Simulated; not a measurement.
## Mg2Ge, response to strain

Consider Mg$_{2}$Ge in the anti-fluorite structure (space group Fm-3m, No. 225; a = 6.421 Å). Axes: x, y, z lie along the cube axes.

Strains are applied to the cell and any free atomic positions relax.

The values are results of PBE (PAW, no spin-orbit coupling), not measurements.

Q: Only one of these has no band gap. Which?
A) uniaxial strain ε_zz = −1.00 %
B) uniaxial strain ε_zz = −3.00 %
C) uniaxial strain ε_zz = −1.50 %
D) uniaxial strain ε_zz = +0.50 %
E) uniaxial strain ε_zz = +1.50 %

A: B, uniaxial strain ε_zz = −3.00 %. Computed: uniaxial strain ε_zz = +1.50 %: 0.14 eV; uniaxial strain ε_zz = −1.00 %: 0.10 eV; uniaxial strain ε_zz = −1.50 %: 0.07 eV; uniaxial strain ε_zz = −3.00 %: zero; uniaxial strain ε_zz = +0.50 %: 0.16 eV

The mesh was chosen for an insulator and is coarse for the gapless case. Stability against distortions was not tested. All final runs are without spin polarisation. A zero or small gap of Mg2Ge can be the functional's error rather than a property of the material.
